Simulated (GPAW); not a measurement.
## Habitual settings against a tight run: Al2Pt (P1, 3 atoms in the cell)

Self-consistent single point.

```yaml
crystal:
  lattice:
    - [0.00000, 2.94917, 2.94917]
    - [2.94917, 0.00000, 2.94917]
    - [2.94917, 2.94917, 0.00000]
  atoms:
    - { symbol: Al, position: [0.25772, 0.24046, 0.25219] }
    - { symbol: Al, position: [0.74054, 0.77048, 0.73486] }
    - { symbol: Pt, position: [0.00174, 0.98906, 0.01296] }
```

Method of the run: PBEsol, GPAW PAW datasets PBEsol (made by gpaw-setup) (plane waves; GPAW).

Base settings: mode = pw; ecut = 550 eV; xc = PBEsol; kpts = 7 7 7; mesh shift (steps) = 0 0 0; occupations.name = fermi-dirac; occupations.width = 0.136 eV; nbands = -11; convergence.forces = 0.001 eV/Å; symmetry.symmorphic = false; symmetry.tolerance = 0.0005; maxiter = 100.

Tight run (finer mesh or higher cutoff; not a proven limit): ecut: 550 eV → 770 eV; kpts: 7 7 7 → 10 10 10; convergence.forces: 0.001 eV/Å → default; convergence.energy: default → 5e-11 eV/electron; convergence.density: default → 4e-07 e/electron; convergence.eigenstates: default → 5e-15. It gave Fermi level (on the code's own zero) 7.58 eV; pressure 0.97 GPa; largest force (vector length) 0.820 eV/Å.

Quick runs, as changes from the base:
- A: the base itself
- B: ecut: 550 eV → 330 eV; kpts: 7 7 7 → 6 6 6; convergence.forces: 0.001 eV/Å → default; convergence.energy: default → 5e-05 eV/electron; convergence.density: default → 0.0004 e/electron; convergence.eigenstates: default → 5e-09
- C: ecut: 550 eV → 275 eV; kpts: 7 7 7 → 8 8 8
- D: ecut: 550 eV → 385 eV; kpts: 7 7 7 → 8 8 8; convergence.forces: 0.001 eV/Å → default; convergence.energy: default → 5e-05 eV/electron; convergence.density: default → 0.0004 e/electron; convergence.eigenstates: default → 5e-09
- E: ecut: 550 eV → 275 eV; kpts: 7 7 7 → 2 2 2; kpts_shift: 0 0 0 → 0.5 0.5 0.5; occupations.name: fermi-dirac → methfessel-paxton; occupations.order: default → 1
- F: ecut: 550 eV → 275 eV; kpts: 7 7 7 → 4 4 4

Energies are extrapolated to zero smearing width, which holds to low order in the width alone.

Dashes: time of E, F, under 30 s.

The count of work is k-points × plane waves × bands × iterations; it is no time. Core times come from one kind of shared machine and are given to one figure; runs under 30 s give none.

The starting cell comes from a database of computed structures (which also holds hypothetical and non-ambient phases and stackings), without a prior relaxation at this level. Its atoms were displaced at random from the sites of space group no. 225. Spin polarisation is off.

```tsv
run	energy less tight (meV/atom)	largest miss in a force vector (eV/Å)	count of work / tight	core time / tight (rough)
A	3.1	0.015	0.11	0.1
B	57.9	0.012	0.034	0.04
C	168.2	0.019	0.057	0.05
D	22.7	0.019	0.099	0.08
E	309.4	1.193	0.00077	–
F	168.8	0.017	0.0075	–
```

Among the runs at the tight run's level, the energy misses run from 3.1 to 309.4 meV/atom.
